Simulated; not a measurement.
Relaxed 16-atom cells of (Si,Ge) in the diamond type, of low symmetry and near-random order, with the end members in the same type and cell. Left out are ordered and sheared cells and those that changed their type; one cell stands for each fraction.

Level of theory: PBE (plane waves to 420 eV, PAW). Spin–orbit coupling is left out; PBE gaps are too small against experiment.

```
cell    fraction of Ge  volume (Å³/atom)
------  --------------  ----------------
Si                   0             20.46
GeSi3           0.2500          withheld
Ge3Si5          0.3750             21.56
GeSi            0.5000             21.96
Ge5Si3          0.6250             22.40
Ge                   1             23.89
```

Problem. Fit y = y0 + (y1 − y0) x − b x (1 − x), with y0 and y1 the end rows to the rows shown by least squares, with x the second column and y the third, and predict the withheld row.

Solution. The fit gives b = 0.84, with a root-mean-square miss of 0.006 on the rows shown. At x = 0.2500 it predicts 21.16; the run gives 21.18, a miss of -0.02.
